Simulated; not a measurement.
Input for a slab of composition Sb (16 atoms a cell, 28.3 Å from the lowest to the highest atom as set up, 27.2 Å once relaxed), built from the crystal Sb of space group 166, at the in-plane lattice given, and its output, shortened (many SCF lines, notices, the band table are left out).

Input:
```yaml
crystal:
  lattice:
    - [4.35412992, 0.0, 0.0]
    - [-2.17706496, 3.77078712, 0.0]
    - [0.0, 0.0, 45.5]
  atoms:
    - { symbol: Sb, position: [0.0, 0.0, 0.17582418] }
    - { symbol: Sb, position: [0.66666667, 0.33333333, 0.37703513] }
    - { symbol: Sb, position: [0.66666667, 0.33333333, 0.25999736] }
    - { symbol: Sb, position: [0.33333333, 0.66666667, 0.20868875] }
    - { symbol: Sb, position: [0.33333333, 0.66666667, 0.34417055] }
    - { symbol: Sb, position: [0.0, 0.0, 0.29286194] }
    - { symbol: Sb, position: [0.0, 0.0, 0.42834374] }
    - { symbol: Sb, position: [0.66666667, 0.33333333, 0.62955469] }
    - { symbol: Sb, position: [0.66666667, 0.33333333, 0.51251692] }
    - { symbol: Sb, position: [0.33333333, 0.66666667, 0.46120832] }
    - { symbol: Sb, position: [0.33333333, 0.66666667, 0.59669011] }
    - { symbol: Sb, position: [0.0, 0.0, 0.5453815] }
    - { symbol: Sb, position: [0.0, 0.0, 0.6808633] }
    - { symbol: Sb, position: [0.66666667, 0.33333333, 0.76503648] }
    - { symbol: Sb, position: [0.33333333, 0.66666667, 0.71372788] }
    - { symbol: Sb, position: [0.0, 0.0, 0.79790106] }
basis:
  ecutwfc: 420
  ecutrho_ratio: 4
  xc_grid: 2
  fft_grid_basis: typed
kpoints:
  mp_grid: { grid: [9, 9, 1] }
hamiltonian:
  xc: pbe
  dispersion: d3bj
  pseudopotentials: { kind: paw }
scf:
  n_extra_bands: 24
  occupations: { method: fermi_dirac, width: 0.1 }
efield:
  axis: 3
  dipole_correction: true
relax:
  f_tol: 0.03
  max_steps: 120
  adjacent_minimum: "off"
output:
  forces: true
  dos: { e_range: [-8.0, 4.0], de: 0.1, projected: true }
  write_density: true
  volumetric_format: npy
  bader: true
```

```
Relaxation: its limit of steps is 120 (relax.max_steps)
Pseudopotentials: kind: paw
Pseudopotential: Sb, paw, valence charge 15
Functional definition: PBE
Crystal: 16 atoms, lattice volume = 747.042 Å³
Basis set: ecut = 420 eV, 14739 PW (Γ), exchange–correlation on 60×60×640 points (8 copies of the dense FFT grid, shifted against one another)
Bands: 144, of which v1, the nominal top of the filled ones, is band 120 counted from 1 (119 counted from 0)
Symmetry: 6 space group operations
k-points: 12 of 81 (time reversal used)
Initial density: superposition of atomic densities (neutral atoms: chi_scale 0, normalization atom), corrected by the library's trained network
Initial wavefunctions: pseudopotential atomic-orbital guess
Eigensolver: davidson
Functional: x = pbe(κ = 0.804, μ = 0.2195149727645171), c = pbe(β = 0.06672455060314922)
SCF iter   1: F=—  HF=-103758.263010 eV  |F-HF|=—  |Δ(HF+E_count)|=         —  Δρ=1.40e-3  dr2=6.51e-2  ethr=1.77e-3  p=-0.000 e·Å  D=-1.64e-10 V/Å  ΔV_dip=0.00 eV  dr2_dipole=4.70e-8  V_vac-E_F(+/−)=4.32/4.32 eV  ⟨swp⟩=7.5  Hψ=6902  notcnv=0  defer=8
all-band conjugate gradients solve this SCF's bands
preconditioner: auto → LDOS
SCF iter   2: F=—  HF=-103758.269560 eV  |F-HF|=—  |Δ(HF+E_count)|=   6.55e-3  Δρ=1.68e-3  dr2=1.66e-1  ethr=2.71e-5  p=-0.000 e·Å  D=-2.76e-5 V/Å  ΔV_dip=0.00 eV  dr2_dipole=7.55e-7  V_vac-E_F(+/−)=4.25/4.25 eV  ⟨swp⟩=2.9  Hψ=4053  notcnv=0  defer=23
SCF iter   3: F=—  HF=-103758.253516 eV  |F-HF|=—  |Δ(HF+E_count)|=   1.60e-2  Δρ=5.23e-4  dr2=2.26e-2  ethr=2.71e-5  p=0.000 e·Å  D=8.03e-6 V/Å  ΔV_dip=-0.00 eV  dr2_dipole=9.08e-8  V_vac-E_F(+/−)=4.26/4.26 eV  ⟨swp⟩=2.0  Hψ=3101  notcnv=0  defer=23
SCF iter   4: F=—  HF=-103758.251123 eV  |F-HF|=—  |Δ(HF+E_count)|=   2.39e-3  Δρ=1.38e-4  dr2=9.98e-4  ethr=9.42e-6  p=-0.000 e·Å  D=-2.37e-7 V/Å  ΔV_dip=0.00 eV  dr2_dipole=2.32e-11  V_vac-E_F(+/−)=4.26/4.26 eV  ⟨swp⟩=2.0  Hψ=1926  notcnv=0  defer=23
SCF iter   5: F=—  HF=-103758.251300 eV  |F-HF|=—  |Δ(HF+E_count)|=   1.78e-4  Δρ=6.36e-5  dr2=3.10e-4  ethr=4.16e-7  p=-0.000 e·Å  D=-7.12e-7 V/Å  ΔV_dip=0.00 eV  dr2_dipole=2.69e-10  V_vac-E_F(+/−)=4.25/4.25 eV  ⟨swp⟩=2.1  Hψ=2201  notcnv=0  defer=9
SCF iter   6: F=-103758.251264 eV  HF=-103758.251283 eV  |F-HF|=1.91e-5  |Δ(HF+E_count)|=   1.71e-5  Δρ=2.74e-5  dr2=2.01e-5  ethr=9.37e-9  p=-0.000 e·Å  D=-1.93e-7 V/Å  ΔV_dip=0.00 eV  dr2_dipole=7.10e-11  V_vac-E_F(+/−)=4.25/4.25 eV  ⟨swp⟩=8.1  Hψ=7223
SCF 1 converged in 6 iterations: F = -103758.251264 eV  dr2 = 2.01e-5
relax step   1: F+E_penalty+E_count = -103758.25126417 eV  Δ(F+E_penalty+E_count) = +0.000e0 eV  max|allowed force component| = 2.637e-1 eV/Å  Δτ_max = 0.0000 Å  (6 SCF iters, dr2 threshold 2.25e-5 eV, accepted)
Initial density: handed on by an earlier stage of this run
Initial wavefunctions: those handed on with the density
preconditioner: auto → LDOS
SCF 2 converged in 7 iterations: F = -103758.314890 eV  dr2 = 3.01e-7
relax step   2: F+E_penalty+E_count = -103758.31489028 eV  Δ(F+E_penalty+E_count) = -6.363e-2 eV  max|allowed force component| = 2.147e-1 eV/Å  Δτ_max = 0.1934 Å  (7 SCF iters, dr2 threshold 4.35e-6 eV, accepted)
preconditioner: auto → LDOS
SCF 3 converged in 7 iterations: F = -103758.363499 eV  dr2 = 2.57e-7
relax step   3: F+E_penalty+E_count = -103758.36349946 eV  Δ(F+E_penalty+E_count) = -4.861e-2 eV  max|allowed force component| = 5.686e-2 eV/Å  Δτ_max = 0.1949 Å  (7 SCF iters, dr2 threshold 2.88e-6 eV, accepted)
preconditioner: auto → LDOS
SCF 4 converged in 9 iterations: F = -103758.371917 eV  dr2 = 1.50e-8
relax step   4: F+E_penalty+E_count = -103758.37191697 eV  Δ(F+E_penalty+E_count) = -8.418e-3 eV  max|allowed force component| = 1.495e-1 eV/Å  Δτ_max = 0.2000 Å  (9 SCF iters, accepted)
preconditioner: auto → LDOS
SCF 5 converged in 6 iterations: F = -103758.382207 eV  dr2 = 1.45e-6
relax step   5: F+E_penalty+E_count = -103758.38220667 eV  Δ(F+E_penalty+E_count) = -1.029e-2 eV  max|allowed force component| = 6.828e-2 eV/Å  Δτ_max = 0.0594 Å  (6 SCF iters, dr2 threshold 1.57e-6 eV, accepted)
preconditioner: auto → LDOS
SCF 6 converged in 5 iterations: F = -103758.383427 eV  dr2 = 2.06e-7
relax step   6: F+E_penalty+E_count = -103758.38342741 eV  Δ(F+E_penalty+E_count) = -1.221e-3 eV  max|allowed force component| = 4.033e-3 eV/Å  Δτ_max = 0.0135 Å  (5 SCF iters, dr2 threshold 9.73e-7 eV, accepted)
SCF iter   1: F=—  HF=-103758.383457 eV  |F-HF|=—  |Δ(HF+E_count)|=         —  Δρ=3.03e-6  dr2=2.04e-7  ethr=8.50e-11  p=-0.000 e·Å  D=-9.00e-9 V/Å  ΔV_dip=0.00 eV  dr2_dipole=5.62e-12  V_vac-E_F(+/−)=4.28/4.28 eV  ⟨swp⟩=1.4  Hψ=4093  notcnv=0
preconditioner: auto → LDOS
SCF 7 converged in 3 iterations: F = -103758.383428 eV  dr2 = 5.49e-8
relax step   7: F+E_penalty+E_count = -103758.38342750 eV  Δ(F+E_penalty+E_count) = -9.156e-8 eV  max|allowed force component| = 4.032e-3 eV/Å  Δτ_max = 0.0000 Å  (3 SCF iters, accepted)
the relaxation is at rest under the 6 symmetry operations that the run kept from its start: a minimum is not shown …
SCF converged after 3 iterations
Stability not checked (too_few_readings)
Free energy (F): -103758.383428 eV
Harris-Foulkes:  -103758.383428 eV  (|F-HF|=4.87e-8)
Internal energy: -103758.302205 eV  (E = F + TS)
E sigma→0 (E₀):  -103758.342816 eV
Entropy (-TS):   -0.081223 eV (-5.076 meV/atom)
Fermi energy:    4.956772 eV
Dipole field:    D = -0.000001 V/Å  (p = -0.000004 e·Å, saw-weighted, corrected)
Work function:   Φ+ = 4.2757 eV   Φ− = 4.2757 eV
Levels:          The Fermi level and band energies are counted from a zero that moves with the ramp; work functions are not
--- Per-component energies (eV) ---
  E_band       = -3910.172063
  E_kinetic    = 3308.134080
  E_local      = -332934.693686  (includes V_loc(G=0)·N_el)
  E_nonlocal   = 5794.100974
  E_hartree    = 164683.983614
  E_xc         = -2213.469252
  E_vxc        = -1537.590723  (∫ρ·V_xc dr)
  E_paw        = -73204.054790  (= ΣΔE_a)
  E_vpaw       = -7908.127545  (= ΣTr[D̂ρ^β])
  E_aug_tail   = -0.000025  (compensation charges beyond the density's cutoff)
  E_efield     = 0.000000  (sawtooth field / dipole correction)
  E_vefield    = -0.000000  (∫n·V_field dr)
  E_ewald      = 130814.660230
  E_disp       = -6.963350  (pairwise vdW)
  E_smearing   = -0.081223  (= −TS)
  E_closure    = 0.000000  (closes the sum)
  Σ components = -103758.383428   (vs F -103758.383428, Δ=0.00e0)
  [band-id]    e_kinetic+e_local+e_nonlocal+2·e_hartree+e_vxc+e_vpaw+e_augmentation_tail+e_vefield = -3910.209696   (vs E_band -3910.172063, Δ=-3.76e-2)
--- Forces (eV/Å), atoms counted from 1 ---
  atom   1  Sb    -0.00000000     0.00000000     0.00021039
  atom   2  Sb     0.00000000    -0.00000000     0.00224515
  atom   3  Sb     0.00000000     0.00000000    -0.00308631
  atom   4  Sb     0.00000000    -0.00000000    -0.00090934
  atom   5  Sb     0.00000000     0.00000000    -0.00274324
  atom   6  Sb     0.00000000    -0.00000000     0.00074818
  atom   7  Sb     0.00000000     0.00000000    -0.00403154
  atom   8  Sb     0.00000000    -0.00000000     0.00274232
  atom   9  Sb     0.00000000     0.00000000    -0.00165014
  atom  10  Sb     0.00000000    -0.00000000     0.00165129
  atom  11  Sb     0.00000000     0.00000000    -0.00224376
  atom  12  Sb     0.00000000    -0.00000000     0.00403029
  atom  13  Sb     0.00000000     0.00000000    -0.00074957
  atom  14  Sb     0.00000000     0.00000000     0.00090825
  atom  15  Sb     0.00000000    -0.00000000     0.00308808
  atom  16  Sb    -0.00000000    -0.00000000    -0.00021045
  max |Σ_I F_I| component: 3.91e-7 eV/Å
--- Relaxed structure (7 steps of the walk, 7 accepted, 0 SCFs on fresh bases) ---
  F+E_penalty+E_count = -103758.38342750 eV   max|allowed force component| = 4.032e-3 eV/Å
  atoms:
    - { symbol: Sb, position: [1.5893433881947934e-17, 4.026910971329566e-34, 0.18768809777800863] }
    - { symbol: Sb, position: [0.6666666666666665, 0.33333333333333326, 0.3830452601485492] }
    - { symbol: Sb, position: [0.6666666666666665, 0.33333333333333326, 0.26940841393913245] }
    - { symbol: Sb, position: [0.33333333333333326, 0.6666666666666665, 0.22114846654963594] }
    - { symbol: Sb, position: [0.33333333333333326, 0.6666666666666665, 0.34973658495175247] }
    - { symbol: Sb, position: [1.2981331214590365e-17, -8.069261399883945e-34, 0.3025520703596779] }
    - { symbol: Sb, position: [2.3175195661503017e-18, 1.0780724997609455e-34, 0.43007369098390674] }
    - { symbol: Sb, position: [0.6666666666666665, 0.33333333333333326, 0.623988652425414] }
    - { symbol: Sb, position: [0.6666666666666665, 0.33333333333333326, 0.5103016409785602] }
    - { symbol: Sb, position: [0.33333333333333326, 0.6666666666666665, 0.4634235900547985] }
    - { symbol: Sb, position: [0.33333333333333326, 0.6666666666666665, 0.590679972382362] }
    - { symbol: Sb, position: [-2.3175256977510482e-18, -1.1974076158597608e-33, 0.5436515444390578] }
    - { symbol: Sb, position: [-1.2981328857676646e-17, 2.9042117331654477e-35, 0.6711731713996795] }
    - { symbol: Sb, position: [0.6666666666666665, 0.33333333333333326, 0.7525767814692619] }
    - { symbol: Sb, position: [0.33333333333333326, 0.6666666666666665, 0.7043168240478802] }
    - { symbol: Sb, position: [-1.5893426017790753e-17, 1.615275347342902e-34, 0.7860371480923223] }
--- Bader charges: 16 sites ---
  site symbol  charge [e]  shift [e]
     0     Sb     -0.0121     0.0000
     1     Sb     -0.0016     0.0000
     2     Sb      0.0039     0.0000
     3     Sb      0.0063     0.0000
     4     Sb      0.0031     0.0000
     5     Sb     -0.0003     0.0000
     6     Sb      0.0002     0.0000
     7     Sb      0.0031     0.0000
     8     Sb      0.0004     0.0000
     9     Sb      0.0004     0.0000
    10     Sb     -0.0016     0.0000
    11     Sb      0.0002     0.0000
    12     Sb     -0.0003     0.0000
    13     Sb      0.0063     0.0000
    14     Sb      0.0039     0.0000
    15     Sb     -0.0121     0.0000
  estimated error of the sums over rays = 4.9e-4 e
```
